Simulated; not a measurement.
Start of a relaxation of a bare Mg wire along [11-20], 9 atoms a period:

```
CELL_PARAMETERS angstrom
     17.50000     0.00000     0.00000
      0.00000    16.50000     0.00000
      0.00000     0.00000     3.19000
ATOMIC_POSITIONS crystal
  Mg 0.31583 0.34303 0.00000
  Mg 0.31583 0.65697 0.00000
  Mg 0.36845 0.50000 0.50000
  Mg 0.47369 0.34303 0.50000
  Mg 0.47369 0.65697 0.50000
  Mg 0.52631 0.50000 0.00000
  Mg 0.63155 0.34303 0.00000
  Mg 0.63155 0.65697 0.00000
  Mg 0.68417 0.50000 0.50000
```

The numbers are results of PBE (plane waves to 420 eV, PAW), not measurements. Mesh 1×1×20. No spin polarisation. Isolated but for its images some 11 Å away. An idealised model, cut from the bulk lattice. Fermi–Dirac width 0.05 eV. Atoms and the period are free.

Question: What does it relax into, and how much energy is released?

Answer: The free energy falls by 0.158 eV a period.

```
CELL_PARAMETERS angstrom
     17.50000     0.00000     0.00000
      0.00000    16.50000     0.00000
      0.00000     0.00000     3.14421
ATOMIC_POSITIONS crystal
  Mg 0.33279 0.34298 0.00000
  Mg 0.33279 0.65702 0.00000
  Mg 0.35392 0.50000 0.50000
  Mg 0.48121 0.33476 0.50000
  Mg 0.48121 0.66524 0.50000
  Mg 0.50889 0.50000 0.00000
  Mg 0.62965 0.34846 0.00000
  Mg 0.62965 0.65154 0.00000
  Mg 0.67097 0.50000 0.50000
```
